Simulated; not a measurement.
Take KZnF3 in the cubic perovskite structure (space group Pm-3m, No. 221; a = 4.0523 Å) as the base. Axes: x, y, z lie along the cube axes.

Computed with PBEsol (PAW, scalar-relativistic without spin-orbit coupling).

Strains are applied to the cell and any free atomic positions relax.

One change was made to it. Results:

```json
[
 {"quantity": "pressure (mean of the normal stresses, compression positive)", "base": "0.01 GPa", "after": "2.73 GPa"},
 {"quantity": "energy relative to the base (free energy F)", "base": "0 meV/atom", "after": "+5.7 meV/atom"},
 {"quantity": "electron mass", "base": "0.44 mₑ (at Γ)", "after": "0.44 mₑ (at Γ)"},
 {"quantity": "band gap", "base": "3.71 eV", "after": "3.70 eV"}
]
```

Name the change that was made.
(A) uniaxial strain ε_zz = −3.00 %
(B) uniaxial strain ε_zz = −1.20 %
(C) uniaxial strain ε_zz = −0.60 %

A, uniaxial strain ε_zz = −3.00 %. For comparison, the energy relative to the base in the other runs: uniaxial strain ε_zz = −0.60 % gives +0.2 meV/atom; uniaxial strain ε_zz = −1.20 % gives +0.9 meV/atom.

Masses are band curvatures over ±0.01 Å⁻¹ around the edge. No phonon test of stability was made. Many cubic perovskites are stable only at high temperature; tilts and polar distortions were not tested.
